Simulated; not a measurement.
**Worked example: self-consistent single point of a (001) slab of Re (cut from a parent of space group no. 194; 4 atoms in the cell) in the unnamed code**

Computed with PBE (plane waves, PAW; the unnamed code).

Input:

Unnamed-code input:
```yaml
crystal:
  lattice:
    - [2.76556000, 0.00000000, 0.00000000]
    - [-1.38278000, 2.39504500, 0.00000000]
    - [0.00000000, 0.00000000, 22.70410000]
  atoms:
    - { symbol: Re, position: [0.00000000, 0.00000000, 0.64764100] }
    - { symbol: Re, position: [0.00000000, 0.00000000, 0.45078600] }
    - { symbol: Re, position: [0.33333300, 0.66666700, 0.35235900] }
    - { symbol: Re, position: [0.66666700, 0.33333300, 0.54921400] }
basis:
  ecutwfc: 420.0
kpoints:
  mp_grid: { grid: [18, 18, 1] }
hamiltonian:
  xc: pbe
  pseudopotentials: { kind: paw }
scf:
  occupations: { method: gaussian, width: 0.1 }
output:
  forces: true
  eigenvalues: true
  stress: true
```

The program printed (abridged):

```
WARN the atoms were moved onto the symmetric positions of the space group found under crystal.symmetry.tolerance 1.0e-5 (fractional …
Pseudopotentials: kind: paw
Pseudopotential: Re, paw, valence charge 15
Crystal: 4 atoms, lattice volume = 150.384 Å³
Basis set: ecut = 420 eV, 2955 PW (Γ), exchange–correlation on 40×40×320 points (8 copies of the dense FFT grid, shifted against one another)
Bands: 36, of which v1, the nominal top of the filled ones, is band 30 counted from 1 (29 counted from 0)
Symmetry: 6 space group operations
Space group: P3m1 (ITA 156), of the structure as read, at distance tolerance 5.3e-5 Å
k-points: 37 of 324 (time reversal used)
Initial density: superposition of atomic densities (neutral atoms: chi_scale 0, normalization atom), corrected by the library's trained network
Initial wavefunctions: pseudopotential atomic-orbital guess
Eigensolver: davidson
Functional: x = pbe(κ = 0.804, μ = 0.2195149727645171), c = pbe(β = 0.06672455060314922)
SCF iter   1: F=—  HF=-43469.935993 eV  |F-HF|=—  |Δ(HF+E_count)|=         —  Δρ=6.27e-3  dr2=2.85e-1  ethr=1.77e-3  ⟨swp⟩=7.8  Hψ=6287  notcnv=0
all-band conjugate gradients solve this SCF's bands
preconditioner: auto → LDOS
SCF iter   2: F=—  HF=-43469.932854 eV  |F-HF|=—  |Δ(HF+E_count)|=   3.14e-3  Δρ=2.88e-3  dr2=4.34e-2  ethr=4.75e-4  ⟨swp⟩=2.0  Hψ=2255  notcnv=0  defer=51
SCF iter   3: F=—  HF=-43469.929269 eV  |F-HF|=—  |Δ(HF+E_count)|=   3.58e-3  Δρ=1.49e-3  dr2=1.51e-2  ethr=7.23e-5  ⟨swp⟩=2.9  Hψ=2524  notcnv=0  defer=51
SCF iter   4: F=—  HF=-43469.927025 eV  |F-HF|=—  |Δ(HF+E_count)|=   2.24e-3  Δρ=4.45e-4  dr2=1.77e-3  ethr=2.52e-5  ⟨swp⟩=2.0  Hψ=1770  notcnv=0  defer=51
SCF iter   5: F=—  HF=-43469.926904 eV  |F-HF|=—  |Δ(HF+E_count)|=   1.22e-4  Δρ=1.02e-4  dr2=8.20e-5  ethr=2.95e-6  ⟨swp⟩=2.1  Hψ=1912  notcnv=0  defer=51
SCF iter   6: F=—  HF=-43469.926900 eV  |F-HF|=—  |Δ(HF+E_count)|=   3.93e-6  Δρ=3.29e-5  dr2=3.57e-6  ethr=1.37e-7  ⟨swp⟩=2.0  Hψ=1814  notcnv=0  defer=34
SCF iter   7: F=—  HF=-43469.926900 eV  |F-HF|=—  |Δ(HF+E_count)|=   6.92e-7  Δρ=1.01e-5  dr2=8.18e-7  ethr=5.95e-9  ⟨swp⟩=2.6  Hψ=2193  notcnv=0  defer=30
SCF iter   8: F=-43469.926900 eV  HF=-43469.926900 eV  |F-HF|=5.33e-8  |Δ(HF+E_count)|=   2.85e-8  Δρ=3.55e-6  dr2=1.72e-8  ethr=1.67e-10  ⟨swp⟩=9.1  Hψ=7055  notcnv=0
SCF 1 converged in 8 iterations: F = -43469.926900 eV  dr2 = 1.72e-8
SCF converged after 8 iterations
Free energy (F): -43469.926900 eV
Harris-Foulkes:  -43469.926900 eV  (|F-HF|=5.33e-8)
Internal energy: -43469.903216 eV  (E = F + TS)
E sigma→0 (E₀):  -43469.915058 eV
Entropy (-TS):   -0.023685 eV (-5.921 meV/atom)
Fermi energy:    6.383784 eV
--- Per-component energies (eV) ---
  E_band       = -1337.410045
  E_kinetic    = 2153.102348
  E_local      = -73193.159146  (includes V_loc(G=0)·N_el)
  E_nonlocal   = 197.336924
  E_hartree    = 35644.112386
  E_xc         = -1610.355377
  E_vxc        = -1209.013000  (∫ρ·V_xc dr)
  E_paw        = -34636.219787  (= ΣΔE_a)
  E_vpaw       = -573.925439  (= ΣTr[D̂ρ^β])
  E_aug_tail   = -0.000307  (compensation charges beyond the density's cutoff)
  E_ewald      = 27975.279743
  E_smearing   = -0.023685  (= −TS)
  E_closure    = 0.000000  (closes the sum)
  Σ components = -43469.926900   (vs F -43469.926900, Δ=0.00e0)
--- Forces (eV/Å), atoms counted from 1 ---
  atom   1  Re    -0.00000000    -0.00000000    -1.04158158
  atom   2  Re    -0.00000000    -0.00000000    -1.52828633
  atom   3  Re     0.00000000    -0.00000000     0.98878909
  atom   4  Re     0.00000000     0.00000000     1.58109434
  max |Σ_I F_I| component: 1.55e-5 eV/Å
--- Stress (GPa, compression-positive) ---
       -4.310861       0.000000       0.000000
        0.000000      -4.310861       0.000000
        0.000000       0.000000      -3.549418
  P = ⅓ Tr σ = -4.0570 GPa (-40.570 kbar)
  The stress holds the Pulay correction. Without it, at fixed plane waves, as pw.x and ABINIT print it: P = -4.1211 GPa
--- Band table (eV; the first three rows and the last of 37) ---
  k-point 0: bands = ["-73.4858", "-73.4214", "-73.3962", "-73.3365", "-35.8773", "-35.5746", "-35.1993", "-34.9458", "-34.9458", "-34.8868", "-34.8413", "-34.8413", "-34.7808", "-34.7808", "-34.7109", "-34.7109", "-2.9420", "-1.5285", "-0.3094", [...]
  k-point 1: bands = ["-73.4831", "-73.4190", "-73.3943", "-73.3347", "-35.8679", "-35.5714", "-35.2045", "-34.9706", "-34.9537", "-34.8966", "-34.8628", "-34.8480", "-34.8031", "-34.7864", "-34.7356", "-34.7165", "-2.8173", "-1.4064", "-0.1785", [...]
  k-point 2: bands = ["-73.4753", "-73.4124", "-73.3891", "-73.3295", "-35.8406", "-35.5638", "-35.2250", "-35.0391", "-34.9764", "-34.9396", "-34.9191", "-34.8672", "-34.8607", "-34.8024", "-34.7982", "-34.7325", "-2.4563", "-1.0585", "0.1936", [...]
  k-point 36: bands = ["-73.3773", "-73.3412", "-73.3266", "-73.2698", "-35.6637", "-35.6629", "-35.6509", "-35.4779", "-35.4719", "-35.4428", "-35.3539", "-35.2849", "-35.1763", "-35.1749", "-35.0561", "-35.0363", "1.7084", "1.8791", "2.0753", [...]
```

The run converged in 8 iterations.

The starting cell comes from a database of computed structures (which also holds hypothetical and non-ambient phases and stackings), without a prior relaxation at this level. The slab is cut from that crystal, and its faces are unrelaxed. Its lattice was rescaled in the plane by a random factor within 2.5 % of one. Spin-orbit coupling is off. Spin polarisation is off. The two faces of this cut differ, and no dipole correction was used. Forces in this geometry exceed 1 eV/Å.
